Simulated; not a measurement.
Base system: MoS₂ in the 2H-MoS2 type structure (space group P6_3/mmc, No. 194; a = 3.173 Å, c = 12.436 Å; layered, stacked along the Cartesian z axis).

Computed with plane-wave PAW DFT at the r2SCAN+rVV10 level (unnamed code 500 eV), no SOC.

For the base:

| Property | Result |
|---|---|
| Band gap | 1.01 eV |
| Smallest direct gap | 1.74 eV |

The change: a free-standing slab of 1 layer (3 atoms, 3 a layer) is cut normal to the stacking axis, with 15 Å of vacuum and the in-plane cell relaxed.

Task: How does this affect the band gap?

Result: The band gap goes up by 0.76 eV, from 1.01 eV to 1.77 eV.

Task: How does this affect the electron mass?

Result: The electron mass (in plane) amounts to 0.43 mₑ (at K).

Task: How does this affect the excess energy per area of both faces?

Result: The excess energy per area of both faces (slab less bulk energy over the cell's area: twice a surface energy) is 0.36 J/m².

Task: What happens to the hole mass?

Result: The hole mass (in plane) comes out as 3.0 mₑ (at Γ). This rests on leaving out spin–orbit coupling: the valence band at K lies only 0.04 eV lower, and the coupling splits it and lifts its top. Real monolayers have their valence edge at K and a direct gap, with a much lighter hole.

Task: Estimate the effect on the smallest direct gap.

Result: The smallest direct gap grows by 0.07 eV to 1.81 eV.

The excess energy carries the mismatch between the slab's and the bulk's meshes. Masses are band curvatures over ±0.01 Å⁻¹ around the edge. Stability against distortions was not tested.
